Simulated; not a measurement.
Unnamed-code run on a (001) slab of Lu (cut from a parent of space group no. 194; 4 atoms in the cell): self-consistent single point.

Computed with PBE (plane waves, PAW; the unnamed code).

```
CELL_PARAMETERS angstrom
      3.48250     0.00000     0.00000
     -1.74125     3.01593     0.00000
      0.00000     0.00000    22.28341
ATOMIC_POSITIONS crystal
  Lu 0.66667 0.33333 0.43805
  Lu 0.33333 0.66667 0.31413
  Lu 0.66667 0.33333 0.68586
  Lu 0.33333 0.66667 0.56196
```

Reference input (self-consistent single point, DFT, PBE, plane waves, default PAW files): basis.ecutwfc = 420 eV; kpoints.mp_grid.grid = 10 10 1; hamiltonian.xc = pbe; hamiltonian.pseudopotentials = {kind: paw} (the program's default PAW files); scf.occupations.method = gaussian; scf.occupations.width = 0.1 eV. This run's input differs from it in these lines:

Unnamed-code input:
```diff
@@ -15,3 +15,3 @@
   mp_grid:
-    grid: [10, 10, 1]
+    grid: [6, 6, 1]
 hamiltonian:
```

Output (repeated stretches shortened):

```
SCF iter   1: F=—  HF=-58928.238851 eV  |F-HF|=—  |Δ(HF+E_count)|=         —  Δρ=3.31e-3  dr2=7.63e-2  ethr=1.77e-3  ⟨swp⟩=7.4  Hψ=1632  notcnv=0
all-band conjugate gradients solve this SCF's bands
preconditioner: auto → LDOS
SCF iter   2: F=—  HF=-58928.224108 eV  |F-HF|=—  |Δ(HF+E_count)|=   1.47e-2  Δρ=1.86e-3  dr2=1.32e-2  ethr=7.63e-5  ⟨swp⟩=3.0  Hψ=920  notcnv=0  defer=23
   [... lines left out ...]
SCF iter   8: F=—  HF=-58928.215207 eV  |F-HF|=—  |Δ(HF+E_count)|=   6.30e-6  Δρ=2.38e-5  dr2=1.23e-6  ethr=1.31e-8  ⟨swp⟩=3.0  Hψ=779  notcnv=0  defer=10
SCF iter   9: F=—  HF=-58928.215207 eV  |F-HF|=—  |Δ(HF+E_count)|=   5.17e-8  Δρ=1.02e-5  dr2=9.92e-7  ethr=1.23e-9  ⟨swp⟩=2.9  Hψ=911  notcnv=0  defer=10
SCF iter  10: F=—  HF=-58928.215207 eV  |F-HF|=—  |Δ(HF+E_count)|=   4.73e-8  Δρ=5.52e-6  dr2=1.49e-7  ethr=9.92e-10  ⟨swp⟩=2.1  Hψ=713  notcnv=0  defer=10
SCF iter  11: F=-58928.215207 eV  HF=-58928.215207 eV  |F-HF|=1.13e-8  |Δ(HF+E_count)|=   7.40e-9  Δρ=1.59e-6  dr2=3.35e-8  ethr=1.00e-10  ⟨swp⟩=13.3  Hψ=2339  notcnv=0
SCF 1 converged in 11 iterations: F = -58928.215207 eV  dr2 = 3.35e-8
Free energy (F): -58928.215207 eV
Internal energy: -58928.170340 eV  (E = F + TS)
E sigma→0 (E₀):  -58928.192774 eV
Entropy (-TS):   -0.044867 eV (-11.217 meV/atom)
Fermi energy:    5.288195 eV
--- Forces (eV/Å), atoms counted from 1 ---
  atom   1  Lu     0.00000000    -0.00000000    -0.15675410
  atom   2  Lu     0.00000000     0.00000000     0.14976429
  atom   3  Lu     0.00000000     0.00000000    -0.14976429
  atom   4  Lu     0.00000000     0.00000000     0.15675410
--- Stress (GPa, compression-positive) ---
       -0.677422      -0.000000       0.000000
        0.000000      -0.677422       0.000000
        0.000000       0.000000      -0.552593
  P = ⅓ Tr σ = -0.6358 GPa (-6.358 kbar)
  The stress holds the Pulay correction. Without it, at fixed plane waves, as pw.x and ABINIT print it: P = -0.6571 GPa
```

The run converged in 11 iterations. Against the reference run the free energy drops by 4.9 meV/atom and the largest force goes from 0.146 to 0.157 eV/Å.

The starting cell has typed, rounded lattice constants, without a prior relaxation at this level. The slab is cut from that crystal, and its faces are unrelaxed. Its lattice was rescaled by up to half a per cent. Spin-orbit coupling is off.
